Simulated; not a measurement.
```
CELL_PARAMETERS angstrom
      3.84516     0.00000     0.00000
      0.00000     6.30568     0.00000
      0.00000     0.00000    26.87531
ATOMIC_POSITIONS crystal
  Al 0.00000 0.99613 0.00060
  P  0.00000 0.36867 0.00024
  Al 0.50000 0.48619 0.04272
  P  0.50000 0.86390 0.04132
  Al 0.50000 0.98904 0.12530
  P  0.50000 0.36516 0.12646
  Al 0.00000 0.48841 0.16882
  P  0.00000 0.86491 0.16776
  Al 0.00000 0.98841 0.25143
  P  0.00000 0.36491 0.25249
  Al 0.50000 0.48904 0.29495
  P  0.50000 0.86516 0.29379
  Al 0.50000 0.98619 0.37753
  P  0.50000 0.36390 0.37893
  Al 0.00000 0.49613 0.41965
  P  0.00000 0.86867 0.42001
  Zn 0.00000 0.99914 0.50136
  S  0.00000 0.38216 0.50246
  Zn 0.50000 0.51637 0.54421
  S  0.50000 0.88799 0.54595
  Zn 0.50000 0.01207 0.62812
  S  0.50000 0.38717 0.62647
  Zn 0.00000 0.51317 0.66806
  S  0.00000 0.88751 0.66966
  Zn 0.00000 0.01317 0.75219
  S  0.00000 0.38751 0.75059
  Zn 0.50000 0.51207 0.79213
  S  0.50000 0.88717 0.79378
  Zn 0.50000 0.01637 0.87604
  S  0.50000 0.38799 0.87430
  Zn 0.00000 0.49914 0.91889
  S  0.00000 0.88216 0.91779
```

Levels used, each named beside its values: PBE (plane waves to 420 eV, PAW); HSE06 (plane waves to 420 eV, PAW). Geometries and values that name no level are of the first. Scalar-relativistic, without spin–orbit coupling; PBE gaps are too small against experiment. Its k-point mesh 6×4×1, Fermi–Dirac width 0.01 eV. HSE06 ran on meshes of its own (5×3×3); its edges and gaps are taken over the mesh and over extra points off it, mostly where PBE has its edges.

Problem. This cell holds two materials in layers. Name them, and give its gap and band alignment.

Solution. A (10-10) superlattice of 4 layers of AlP and 4 of ZnS (both in the wurtzite type), in-plane lattice that of ZnS; the cell holds Al8P8Zn8S8 (AlP and ZnS held in this type, which need not be the stable form). Offsets are the edge of ZnS less that of AlP.
| Item | Result |
|---|---|
| strain of bulk AlP held on this lattice, in plane and along the normal | -1.10 and -1.20 %, then +0.77 % |
| PBE gap of the superlattice over the mesh and listed points off it | 1.86 eV |
| valence offset, ZnS less AlP (PBE) | -0.63 eV |
| valence offset, ZnS less AlP (HSE06 edges on the PBE line-up) | -0.89 eV |
| conduction offset, ZnS less AlP (HSE06 edges on the PBE line-up) | -0.12 eV |
| alignment (HSE06 edges on the PBE line-up) | type II (staggered) |
